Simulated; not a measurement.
```xyz
16
Lattice="0.0000 5.5080 5.5080 5.5080 0.0000 5.5080 5.5080 5.5080 0.0000" Properties=species:S:1:pos:R:3 pbc="T T T"
Ga     0.0000     0.0000     0.0000
Ga     2.7540     2.7540    -0.0012
Ga     2.7540    -0.0012     2.7540
Ga     5.5092     2.7540     2.7540
Ga    -0.0012     2.7540     2.7540
Ga     2.7540     5.5092     2.7540
Ga     2.7540     2.7540     5.5092
Al     5.5080     5.5080     5.5080
P      1.3790     1.3790     1.3790
P      4.1291     4.1291     1.3790
P      4.1291     1.3790     4.1291
P      6.8839     4.1321     4.1321
P      1.3790     4.1291     4.1291
P      4.1321     6.8839     4.1321
P      4.1321     4.1321     6.8839
P      6.8839     6.8839     6.8839
```

The mixing enthalpy is taken against the end members in the zinc blende type, relaxed in the same cell and mesh.

Computed with PBE (plane waves to 420 eV, PAW). Spin–orbit coupling is left out; PBE gaps are too small against experiment. Its k-point mesh 4×4×4, Fermi–Dirac width 0.01 eV.

Q: Give the composition and order of this alloy cell, and its volume, bond lengths, mixing enthalpy and gap.

A: A 16-atom cell of (Al,Ga)P started in the zinc blende structure, site fractions Al 0.125, Ga 0.875, short-range order -0.14 in the first shell of the mixed sites (0 is random, a negative value favours unlike neighbours), space group F-43m at the end, an ordered arrangement that its symmetry holds.
| Item | Value |
|---|---|
| volume per atom | 20.89 Å³ |
| Ga–P bonds | 2.385 Å on average, from 2.385 to 2.388 (28) |
| Al–P bonds | 2.383 Å on average, from 2.383 to 2.383 (4) |
| mixing enthalpy per site of the mixed sublattice | 2 meV |
| departure of the mean lattice parameter from Vegard's line | under 0.15 %, inside the noise of the relaxations |
| PBE gap over the mesh and listed points off it | 1.59 eV |
